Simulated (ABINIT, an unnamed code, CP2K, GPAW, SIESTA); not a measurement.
# CsI (P1, 2 atoms in the cell) computed with different codes at matched settings

Band-structure calculation.

```
CELL_PARAMETERS angstrom
      4.66521     0.00000     0.00000
      0.00000     4.66521     0.00000
      0.00000     0.00000     4.66521
ATOMIC_POSITIONS crystal
  Cs 0.99783 0.99633 0.99970
  I  0.50217 0.50367 0.50030
```

Shared settings, as the unnamed code writes them: kpoints.mp_grid.grid = 5 5 5; scf.occupations.method = fermi_dirac; scf.occupations.width = 0.05 eV. Potentials and cutoffs stand in the table.

```csv
code,model,gap along the path (eV),smallest direct gap (eV),cutoff
ABINIT,"PBE, PAW (JTH v2.0 PBE PAW)",3.68,3.77,21 Ha
GPAW,"PBE, GPAW PAW datasets PBE (gpaw-data 1.0.1)",3.69,3.79,600 eV
SIESTA,"GGA PBE, numerical atomic orbitals TZP, PseudoDojo PBE standard norm-conserving potentials (rewritten from UPF to PSML)",3.50,3.61,grid 400 Ry
unnamed code,"PBE, default PAW files",3.69,3.78,default
CP2K,"PBE, GPW, DZVP-MOLOPT-SR-GTH basis, GTH-PBE potentials (GTH_POTENTIALS)",3.65,3.76,grid 500 Ry
```

On the unnamed code's run: spin-orbit coupling is off.

The spread over the programs that give each value: gap along the path within 0.19 eV; smallest direct gap within 0.18 eV.

SIESTA and CP2K use small atom-centred bases, whose incompleteness enters pressures, forces and empty levels differently from a plane-wave cutoff.

In the gap along the path, SIESTA stands apart from the plane-wave programs.

The starting cell comes from a database of computed structures (which also holds hypothetical and non-ambient phases and stackings), without a prior relaxation at this level. Its atoms were displaced at random from the sites of space group no. 221.

Left out of this page: Quantum ESPRESSO and Elk (not drawn, or without a comparable value).

Keys are those of the unnamed code.
